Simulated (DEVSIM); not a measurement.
Structure: TaN/ZrO2/SiO2/p-Si capacitor, at 400 K.

Layer 1 from the left is ZrO2, thickness (nm) 7.10. Layer 2 from the left is SiO2, thickness (nm) 0.600. Layer 3 from the left is Si, thickness (nm) 7600, Na (cm⁻³) 5.7e15.

Metal gate on the left, work function 4.4 eV. Fixed charge at the semiconductor interface 1.5e11 cm⁻² (in units of +e); interface traps 1.3e11 cm⁻² eV⁻¹, uniform in energy, neutral level at 0.5 of the gap above the valence band.

Constants are typed, rounded textbook-type inputs, not results; the design itself was drawn at random and stands for no fabricated device. Values at 300 K; Nc and Nv go as T^1.5, mobilities as T to minus their exponent, the gap by Varshni's rule with the affinity fixed.

ZrO2: gap (eV) 5.7, affinity (eV) 2.6, permittivity 25. SiO2: gap (eV) 9, affinity (eV) 0.9, permittivity 3.9. Si: gap (eV) 1.124, affinity (eV) 4.05, permittivity 11.7, Nc (cm⁻³) 2.86e19, Nv (cm⁻³) 3.1e19, Varshni α (eV/K) 0.000473, Varshni β (K) 636.

Simulated with DEVSIM: 1D Poisson equation in equilibrium, Boltzmann statistics, complete ionisation; no quantum confinement or tunnelling. Metal contacts follow the ideal Schottky-Mott rule: no Fermi-level pinning, no interface dipoles.

### Question
What does the simulation give for the minimum of the low-frequency capacitance, the flat-band voltage, the threshold voltage (band bending 2φF)?

### Answer
minimum of the low-frequency capacitance 0.0593 μF/cm²; flat-band voltage -0.45 V; threshold voltage (band bending 2φF) 0.05 V.
